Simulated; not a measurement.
**Response to strain in SiC**

The reference is SiC (space group P6_3mc, No. 186).

```yaml
crystal:
  lattice:
    - [3.07808, 0.00000, 0.00000]
    - [-1.53904, 2.66570, 0.00000]
    - [0.00000, 0.00000, 10.07605]
  atoms:
    - { symbol: Si, position: [0.00000, 0.00000, 0.50032] }
    - { symbol: Si, position: [0.00000, 0.00000, 0.00032] }
    - { symbol: Si, position: [0.33333, 0.66667, 0.25025] }
    - { symbol: Si, position: [0.66667, 0.33333, 0.75025] }
    - { symbol: C, position: [0.00000, 0.00000, 0.31286] }
    - { symbol: C, position: [0.00000, 0.00000, 0.81286] }
    - { symbol: C, position: [0.33333, 0.66667, 0.06221] }
    - { symbol: C, position: [0.66667, 0.33333, 0.56221] }
```

Cartesian axes are those of the cell as printed.

Strains are applied to the cell and any free atomic positions relax.

Method: PBEsol (plane waves to 420 eV, PAW, spin-orbit coupling left out).

Notes on the quantities. energy relative to the base: free energy F.

```json
[
 {"change": "base", "smallest direct gap": "3.24 eV", "band gap": "2.12 eV", "shortest interatomic distance": "1.883 Å", "energy relative to the base": "0 meV/atom"},
 {"change": "tensor shear ε_xz = +2.00 %", "smallest direct gap": "3.16 eV", "band gap": "1.92 eV", "shortest interatomic distance": "1.874 Å", "energy relative to the base": "+8.1 meV/atom"},
 {"change": "tensor shear ε_xz = +0.40 %", "smallest direct gap": "3.24 eV", "band gap": "2.10 eV", "shortest interatomic distance": "1.881 Å", "energy relative to the base": "+0.3 meV/atom"},
 {"change": "tensor shear ε_xz = +1.60 %", "smallest direct gap": "3.19 eV", "band gap": "1.97 eV", "shortest interatomic distance": "1.876 Å", "energy relative to the base": "+5.2 meV/atom"},
 {"change": "tensor shear ε_xz = +0.80 %", "smallest direct gap": "3.23 eV", "band gap": "2.06 eV", "shortest interatomic distance": "1.879 Å", "energy relative to the base": "+1.3 meV/atom"},
 {"change": "tensor shear ε_xz = +1.20 %", "smallest direct gap": "3.21 eV", "band gap": "2.02 eV", "shortest interatomic distance": "1.877 Å", "energy relative to the base": "+2.9 meV/atom"}
]
```

Gaps are read on the SCF mesh and a high-symmetry path. No phonon test of stability was made.

The program is a first-principles code.
